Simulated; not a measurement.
SrPt5 (P6/mmm), PBEsol, DFPT electron-phonon coupling, linearised Boltzmann equation. Phonon-limited resistivity 18.7 μΩ·cm at 300 K along x (a = (5.40, 0.00, 0.00) Å; b = (-2.70, 4.67, 0.00) Å; c = (0.00, 0.00, 4.35) Å), 25.4 μΩ·cm at 400 K, current-weighted mean free path 8.5 nm.

Task: What is the classical skin depth at 10 GHz (nonmagnetic, μ₀ = 1.257×10⁻⁶ H/m)?

Result: δ = √(ρ/(π f μ₀)) = 2180 nm.

Task: Estimate the electronic thermal conductivity at 300 K by the Wiedemann-Franz law (L₀ = 2.44×10⁻⁸ W·Ω/K²).

Result: L₀T/ρ = 2.44×10⁻⁸ × 300/(18.7×10⁻⁸) = 39.1 W/(m·K). Inelastic scattering puts the true Lorenz number somewhat under L₀ near and below the Debye temperature.

Task: What temperature coefficient of resistance follows, and how does it compare with 1/T?

Result: (ρ₄₀₀ − ρ₃₀₀)/(100 K × ρ₃₀₀) = 3.58×10⁻³ K⁻¹, against 1/T = 3.33×10⁻³ K⁻¹ for a resistivity proportional to T. It lies higher because phonons are still being populated at 300 K; impurities would add a constant and lower it.

A metal at this level (no band gap). Only scattering by harmonic phonons is included (no impurities, grain boundaries, electron-electron scattering or thermal expansion). Spin-orbit coupling is left out, which matters with elements this heavy. Halving the electron mesh (20x20x20) moves the resistivity by up to 6 % at 300 K, the mean free path by up to 6 %. Smearing 0.20 eV; phonons on a 3x3x3 q mesh, which this run doesn't test.

Formula and space group known from diffraction (Crystallography Open Database), not checked to be the room-temperature form: SrPt5 (P6/mmm).
